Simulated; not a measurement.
An input for Sc-slab alone, frozen as in the stack:

Input:
```yaml
crystal:
  lattice:
    - [3.153981829, 0.0, 0.0]
    - [-1.576990914, 2.731428387, 0.0]
    - [0.0, 0.0, 31.67]
  atoms:
    - { symbol: Sc, position: [0.0, 0.0, 0.463821692] }
    - { symbol: Sc, position: [0.333333333, 0.666666667, 0.543021815] }
    - { symbol: Sc, position: [0.0, 0.0, 0.626087035] }
    - { symbol: Sc, position: [0.333333333, 0.666666667, 0.707645778] }
  symmetry: { detect: true }
basis:
  ecutwfc: 420
  ecutrho_ratio: 4
  xc_grid: 2
kpoints:
  mp_grid: { grid: [15, 15, 1] }
hamiltonian:
  xc: pbe
  dispersion: d3bj
  pseudopotentials: { kind: paw }
scf:
  n_extra_bands: 15
  occupations: { method: fermi_dirac, width: 0.05 }
output:
  forces: true
  eigenvalues: true
efield:
  axis: 3
  dipole_correction: true
```

Computed with PBE+D3(BJ) (plane waves to 420 eV, PAW). No spin–orbit coupling. Its k-point mesh 15×15×1, Fermi–Dirac width 0.05 eV. A dipole correction is on.

What does the end of the output print (band table and long remarks left out, numbers rounded to eight decimals)?


```
SCF converged after 9 iterations
Free energy (F): -8542.960609 eV
Harris-Foulkes:  -8542.960609 eV  (|F-HF|=1.49e-8)
Internal energy: -8542.871884 eV  (E = F + TS)
E sigma→0 (E₀):  -8542.916246 eV
Entropy (-TS):   -0.088725 eV (-22.181 meV/atom)
Fermi energy:    1.057071 eV
Dipole field:    D = -0.001747 V/Å  (p = -0.002634 e·Å, saw-weighted, corrected)
Work function:   Φ+ = 3.7235 eV   Φ− = 3.6682 eV
Levels:          The Fermi level and band energies are counted from a zero that moves with the ramp; work functions are not
--- Per-component energies (eV) ---
  E_band       = -1032.313394
  E_kinetic    = 1045.887915
  E_local      = -53038.084854  (includes V_loc(G=0)·N_el)
  E_nonlocal   = 336.379235
  E_hartree    = 25802.761235
  E_xc         = -416.709390
  E_vxc        = -515.810493  (∫ρ·V_xc dr)
  E_paw        = -3823.273057  (= ΣΔE_a)
  E_vpaw       = -466.205385  (= ΣTr[D̂ρ^β])
  E_aug_tail   = 0.000039  (compensation charges beyond the density's cutoff)
  E_efield     = 0.000002  (sawtooth field / dipole correction)
  E_vefield    = -0.001431  (∫n·V_field dr)
  E_ewald      = 21551.481242
  E_disp       = -1.314252  (pairwise vdW)
  E_smearing   = -0.088725  (= −TS)
  E_closure    = 0.000000  (closes the sum)
  Σ components = -8542.960609   (vs F -8542.960609, Δ=0.00e0)
--- Forces (eV/Å), atoms counted from 1 ---
  atom   1  Sc    0.00000000     0.00000000    -0.15383545
  atom   2  Sc     0.00000000     0.00000000     0.14888051
  atom   3  Sc    0.00000000    0.00000000     0.01022097
  atom   4  Sc     0.00000000     0.00000000    -0.00530959
  max |Σ_I F_I| component: 4.36e-5 eV/Å
```

Cost: around 23 core-seconds (rough).
